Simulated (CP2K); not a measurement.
CP2K run on Sc (P6_3/mmc, 4 atoms in the cell): self-consistent single point.

Level of theory: PBE, GPW, DZVP-MOLOPT-SR-GTH basis, GTH-PBE potentials (GTH_POTENTIALS) (CP2K 2026.2).

The change in words: lattice scaled by 0.98. Reference geometry:
```yaml
crystal:
  lattice:
    - [3.22198, 0.00000, 0.00000]
    - [-1.61099, 2.79031, 0.00000]
    - [0.00000, 0.00000, 10.36672]
  atoms:
    - { symbol: Sc, position: [0.00000, 0.00000, 0.00000] }
    - { symbol: Sc, position: [0.00000, 0.00000, 0.50000] }
    - { symbol: Sc, position: [0.33333, 0.66667, 0.25000] }
    - { symbol: Sc, position: [0.66667, 0.33333, 0.75000] }
```

Reference input (self-consistent single point, DFT PBE, GPW, DZVP-MOLOPT-SR-GTH basis, GTH-PBE potentials (GTH_POTENTIALS)): CUTOFF = 600 Ry; REL_CUTOFF = 50 Ry; SMEAR/METHOD = FERMI_DIRAC; ELECTRONIC_TEMPERATURE = 1160.45 K; KPOINTS/SCHEME = MONKHORST-PACK 8 8 3; GAMMA_CENTERED = T; XC_FUNCTIONAL = PBE; Sc/BASIS_SET = DZVP-MOLOPT-SR-GTH; Sc/POTENTIAL = GTH-PBE-q11; METHOD = GPW; EPS_DEFAULT = 1e-11; NGRIDS = 5. This run's input differs from it in these lines:

```diff
@@ -63,5 +63,5 @@
     &CELL
-      A 3.22197500 0.00000000 0.00000000
-      B -1.61098700 2.79031100 0.00000000
-      C 0.00000000 0.00000000 10.36672300
+      A 3.15753600 0.00000000 0.00000000
+      B -1.57876700 2.73450500 0.00000000
+      C 0.00000000 0.00000000 10.15938900
       PERIODIC XYZ
```

Log, with long lists cut:

```
 SCF WAVEFUNCTION OPTIMIZATION

  Step     Update method      Time    Convergence         Total energy    Change
     1 NoMix/Diag. 0.20E+00      -     1.60287971      -188.1092293383 -1.88E+02
     2 Broy./Diag. 0.20E+00      -     0.00704179      -187.3192364850  7.90E-01
     3 Broy./Diag. 0.20E+00      -     0.01496495      -186.8752890059  4.44E-01
     4 Broy./Diag. 0.20E+00      -     0.00381464      -186.5895625380  2.86E-01
     5 Broy./Diag. 0.20E+00      -     0.00271631      -186.6579820059 -6.84E-02
     6 Broy./Diag. 0.20E+00      -     0.00019016      -186.6732790897 -1.53E-02
   [... 3 lines left out ...]
    10 Broy./Diag. 0.20E+00      -     0.00001088      -186.6736051483 -5.86E-05
    11 Broy./Diag. 0.20E+00      -     0.00000553      -186.6736290262 -2.39E-05
    12 Broy./Diag. 0.20E+00      -     0.00000116      -186.6736283293  6.97E-07
    13 Broy./Diag. 0.20E+00      -     0.00000081      -186.6736252683  3.06E-06
  *** SCF run converged in    13 steps ***

  Overlap energy of the core charge distribution:               0.00000000000000
  Self energy of the core charge distribution:               -354.63345251573259
  Core Hamiltonian energy:                                     87.18244644129787
  Hartree energy:                                             105.52555509634448
  Exchange-correlation energy:                                -24.74025963675613
  Electronic entropic energy:                                  -0.00791465410337
  Fermi energy:                                                 0.32593455904796

  Total energy:                                              -186.67362526834279
  Total energy (extrapolated to T->0):                       -186.66966794129110

   [... lines left out ...]

 STRESS| Analytical stress tensor [bar]
 STRESS|                        x                   y                   z
 STRESS|      x        7.97427648010E+04  -6.99214004227E-01   1.12644781106E-06
 STRESS|      y       -6.99214004227E-01   7.97424414303E+04   6.20675045516E-04
 STRESS|      z        1.12644781106E-06   6.20675045516E-04   7.42108442589E+04
 STRESS| 1/3 Trace                                             7.78986834967E+04
```

The run converged in 13 iterations. Against the reference run the free energy goes up by 48.2 meV/atom and the pressure goes from 3.63 to 7.79 GPa.

The starting cell was generated: these elements placed on a structure prototype, without a prior relaxation; it need not be a known phase or ordering of this composition. Its lattice was rescaled by a random factor within 2.5 % of one. For this run, on top of that: lattice scaled by 0.98. Values carry the incompleteness of an atom-centred basis. With a pressure of about 8 GPa the cell is away from its equilibrium volume at this level.
